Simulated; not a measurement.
Consider Si₃N₄ (space group P6_3/m, No. 176; a = 7.6246 Å, c = 2.9105 Å). Axes: x lies along a and z along c of the hexagonal cell.

Computed with PBEsol/PAW, no SOC.

Strains are applied to the cell and any free atomic positions relax; under biaxial strain the out-of-plane vector relaxes too.

One change was made to it. Results:

```csv
quantity,base,after
band gap,4.19 eV,4.32 eV
volume per atom,10.47 Å³,10.59 Å³
```

Which change produced these results?
(A) biaxial strain +0.77 %, plane normal [001], relaxed out of plane
(B) uniaxial strain ε_yy = +2.43 %
(C) biaxial strain +1.59 %, plane normal [001], relaxed out of plane

A, biaxial strain +0.77 %, plane normal [001], relaxed out of plane. For comparison, the volume per atom in the other runs: biaxial strain +1.59 %, plane normal [001], relaxed out of plane gives 10.73 Å³; uniaxial strain ε_yy = +2.43 % gives 10.72 Å³.

Stability against distortions was not tested.
